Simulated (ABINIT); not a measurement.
# Input and output of a self-consistent single point for PbTiO3 (P4mm, 5 atoms in the cell) (ABINIT)

Level of theory: PBE, PAW (JTH v2.0 PBE PAW) (plane waves; ABINIT).

This input was run:

```
# PbTiO3, JTH v2.0 PBE PAW
pp_dirpath "./"
pseudos "Ti.GGA_PBE-JTH.xml, Pb.GGA_PBE-JTH.xml, O.GGA_PBE-JTH.xml"
acell 3.8282400000 3.8282400000 4.0736400000 Angstrom
rprim
         1.0000000000    0.0000000000    0.0000000000
         0.0000000000    1.0000000000    0.0000000000
         0.0000000000    0.0000000000    1.0000000000
natom 5
ntypat 3
znucl 22 82 8
typat 1 2 3 3 3
xcart
         3.6171625697    3.6171625697    4.1415583945
         0.0000000000    0.0000000000    0.0000000000
         3.6171625697    3.6171625697    0.8621831602
         0.0000000000    3.6171625697    4.7112151254
         3.6171625697    0.0000000000    4.7112151254
ecut 30
pawecutdg 60
pawovlp -1
pawxcdev 0
occopt 3
tsmear 0.00183747
nband 29
kptopt 1
ngkpt 7 7 7
nshiftk 1
shiftk 0 0 0
nstep 50
tolvrs 1.0e-12
prtwf 0
prtden 0
enunit 1
```

Output, abridged:

```
 Symmetries : space group P4 m m (# 99); Bravais tP (primitive tetrag.)

 -outvars: echo values of preprocessed input variables --------
            acell      7.2343251710E+00  7.2343251710E+00  7.6980639640E+00 Bohr
             ecut      3.00000000E+01 Hartree
           enunit           1
              ixc     -101130
         kptrlatt        7    0    0      0    7    0      0    0    7
          kptrlen      5.06402762E+01
            natom           5
            nband          29
            ngfft          36      36      40
          ngfftdg          54      54      54
             nkpt          40
            nstep          50
             nsym           8
           ntypat           3
           occopt           3
        pawecutdg      6.00000000E+01 Hartree
          pawovlp     -1.0000000000E+00
         pawxcdev           0
          spgroup          99
           tolvrs      1.00000000E-12
           tsmear      1.83747000E-03 Hartree
            typat      1  2  3  3  3
           useylm           1
             xred      4.9999999782E-01  4.9999999782E-01  5.3799999765E-01
                      -2.1811388251E-09 -2.1811388251E-09  0.0000000000E+00
                       4.9999999782E-01  4.9999999782E-01  1.1199999951E-01
                      -2.1811388251E-09  4.9999999782E-01  6.1199999733E-01
                       4.9999999782E-01 -2.1811388251E-09  6.1199999733E-01
            znucl       22.00000   82.00000    8.00000

== DATASET  1 ==================================================================

 Real(R)+Recip(G) space primitive vectors, cartesian coordinates (Bohr,Bohr^-1):
 R(1)=  7.2343252  0.0000000  0.0000000  G(1)=  0.1382299  0.0000000  0.0000000
 R(2)=  0.0000000  7.2343252  0.0000000  G(2)=  0.0000000  0.1382299  0.0000000
 R(3)=  0.0000000  0.0000000  7.6980640  G(3)=  0.0000000  0.0000000  0.1299028
 Unit cell volume ucvol=  4.0288172E+02 bohr^3
 Angles (23,13,12)=  9.00000000E+01  9.00000000E+01  9.00000000E+01 degrees

 Coarse grid specifications (used for wave-functions):

 getcut: wavevector=  0.0000  0.0000  0.0000  ngfft=  36  36  40
         ecut(hartree)=     30.000   => boxcut(ratio)=   2.01827

 Fine grid specifications (used for densities):

 getcut: wavevector=  0.0000  0.0000  0.0000  ngfft=  54  54  54
         ecut(hartree)=     60.000   => boxcut(ratio)=   2.01174

   2.76391342E+03                                ecore*ucvol(ha*bohr**3)

_setup2: Arith. and geom. avg. npw (full set) are    3162.720    3162.705

--- !BeginCycle
solver: {iscf: 17, nstep: 50, nline: 4, wfoptalg: 10, }
tolerances: {tolvrs: 1.00E-12, }
...

     iter   Etot(hartree)      deltaE(h)  residm     nres2
 ETOT  1  -155.55321605657    -1.556E+02 2.206E+01 3.569E+02
 ETOT  2  -171.51668128523    -1.596E+01 1.175E+00 1.315E+03
 ETOT  3  -169.45096219027     2.066E+00 5.792E-01 6.408E+02
 ETOT  4  -169.47976447524    -2.880E-02 1.445E-01 4.281E+02
 ETOT  5  -169.73301286050    -2.532E-01 7.612E-02 5.974E+02
 ETOT  6  -169.77961528701    -4.660E-02 5.291E-02 6.294E+02
   [... 26 lines left out ...]
 ETOT 33  -168.48734060011     4.320E-12 2.558E-03 6.950E-11
 ETOT 34  -168.48734060011     6.253E-13 3.083E-03 3.102E-11
 ETOT 35  -168.48734060011    -6.821E-13 3.095E-03 4.559E-12
 ETOT 36  -168.48734060011     5.684E-13 3.641E-03 2.485E-12
 ETOT 37  -168.48734060011    -2.842E-13 2.962E-03 2.353E-13

 At SCF step   37       nres2   =  2.35E-13 < tolvrs=  1.00E-12 =>converged.

 Cartesian components of stress tensor (hartree/bohr^3)
  sigma(1 1)= -5.35336877E-04  sigma(3 2)=  0.00000000E+00
  sigma(2 2)= -5.35336877E-04  sigma(3 1)=  0.00000000E+00
  sigma(3 3)= -5.87338136E-04  sigma(2 1)=  0.00000000E+00

 ----iterations are completed or convergence reached----

 reduced coordinates (array xred) for    5 atoms
       0.499999997819      0.499999997819      0.537999997647
      -0.000000002181     -0.000000002181      0.000000000000
       0.499999997819      0.499999997819      0.111999999511
      -0.000000002181      0.499999997819      0.611999997331
       0.499999997819     -0.000000002181      0.611999997331
 cartesian forces (eV/Angstrom) at end:
    1     -0.00000000000000    -0.00000000000000     0.66420543628945
    2     -0.00000000000000    -0.00000000000000     0.43953806947885
    3     -0.00000000000000    -0.00000000000000    -1.31906747887844
    4     -0.00000000000000    -0.00000000000000     0.10766198655507
    5     -0.00000000000000    -0.00000000000000     0.10766198655507
 frms,max,avg= 3.9979026E-01 1.3190675E+00   0.000E+00  0.000E+00 -1.184E-03 e/A
 length scales=  7.234325170958  7.234325170958  7.698063963968 bohr
              =  3.828240000000  3.828240000000  4.073640000000 angstroms
 Fermi (or HOMO) energy (eV) =   7.76142   Average Vxc (eV)= -11.10136
 Eigenvalues (   eV  ) for nkpt=  40  k points:
 kpt#   1, nband= 29, wtk=  0.00292, kpt=  0.0000  0.0000  0.0000 (reduced coord)
 -49.68460  -26.12801  -25.96392  -25.96392  -11.57302  -10.45098  -10.20114   -8.58893
  -8.58893   -8.55310   -8.47827   -8.36750    0.78694    2.73526    2.73526    3.21076
   4.44965    4.44965    4.85970    5.02777    5.41527    5.41527    8.71979    9.82208
   9.82208   11.41850   11.72401   13.52344   14.98848
 prteigrs : prtvol=0 or 1, do not print more k-points.

--- !EnergyTerms
comment             : Components of total free energy in Hartree
kinetic             :  3.57846521668912E+01
hartree             :  3.88856138436362E+01
xc                  : -1.47523008516492E+01
Ewald energy        : -1.34121390871646E+02
psp_core            :  6.86035940237313E+00
local_psp           : -1.26701877832067E+02
spherical_terms     :  2.55576034861053E+01
internal            : -1.68487340656357E+02
'-kT*entropy'       : -1.54172490927681E-11
total_energy        : -1.68487340656372E+02
total_energy_eV     : -4.58477370215112E+03
...

-Cartesian components of stress tensor (GPa)         [Pressure=  1.6260E+01 GPa]
- sigma(1 1)= -1.57501520E+01  sigma(3 2)=  0.00000000E+00
- sigma(2 2)= -1.57501520E+01  sigma(3 1)=  0.00000000E+00
- sigma(3 3)= -1.72800816E+01  sigma(2 1)=  0.00000000E+00

 Calculation completed.
```

The run converged in 37 iterations.

The starting cell has typed, rounded lattice constants, without a prior relaxation at this level. Its lattice was rescaled by a random factor within 2.5 % of one. With a pressure of about 16 GPa the cell is away from its equilibrium volume at this level. Forces in this geometry exceed 1 eV/Å.

Cost on one core of a shared machine: roughly 10 min.
